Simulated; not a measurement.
```
CELL_PARAMETERS angstrom
     18.00000     0.00000     0.00000
      0.00000    18.00000     0.00000
      0.00000     0.00000     6.48622
ATOMIC_POSITIONS crystal
  Pb 0.32954 0.32954 0.00000
  Te 0.32218 0.32218 0.50000
  Te 0.31623 0.50000 0.00000
  Pb 0.32323 0.50000 0.50000
  Pb 0.32954 0.67046 0.00000
  Te 0.32218 0.67782 0.50000
  Te 0.50000 0.31623 0.00000
  Pb 0.50000 0.32323 0.50000
  Pb 0.50000 0.50000 0.00000
  Te 0.50000 0.50000 0.50000
  Te 0.50000 0.68377 0.00000
  Pb 0.50000 0.67677 0.50000
  Pb 0.67046 0.32954 0.00000
  Te 0.67782 0.32218 0.50000
  Te 0.68377 0.50000 0.00000
  Pb 0.67677 0.50000 0.50000
  Pb 0.67046 0.67046 0.00000
  Te 0.67782 0.67782 0.50000
```

Levels: PBE (plane waves to 420 eV, PAW); PBE with spin-orbit coupling; r2SCAN (plane waves to 500 eV, PAW); HSE06. Unmarked values and the geometry are of the first. Mesh 1×1×6. No spin polarisation. Periodic along z alone, with about 11 Å of vacuum beside it. An idealised model, cut from the bulk lattice. It keeps the symmetry and period of its start, so it need not be a minimum against all distortions. Values not marked SOC lack spin–orbit coupling. On relaxing, bonds broke or formed, so the name tells the start alone. HSE06 ran on a 1×1×3 mesh and at PBE's edge points. Buckling under compression is shut out by symmetry and the short period.

Question: Give the properties of this body.

Answer: 
```
Quantity                                                                              Value
---------------------------------------------------------  --------------------------------
largest distance between nuclei across the axis                                      9.05 Å
PBE gap                                                    0.99 eV, direct at the zone edge
electron mass along the axis (PBE)                                                  0.36 mₑ
hole mass along the axis (PBE)                                                     0.048 mₑ
valence and conduction edges under the vacuum level (PBE)                  4.57 and 3.58 eV
PBE+SOC gap at this geometry                                                        0.04 eV
r2SCAN gap at this geometry                                                         1.20 eV
HSE06 gap at this geometry                                                          1.41 eV
axial stiffness dF/dε                                                                113 nN
```
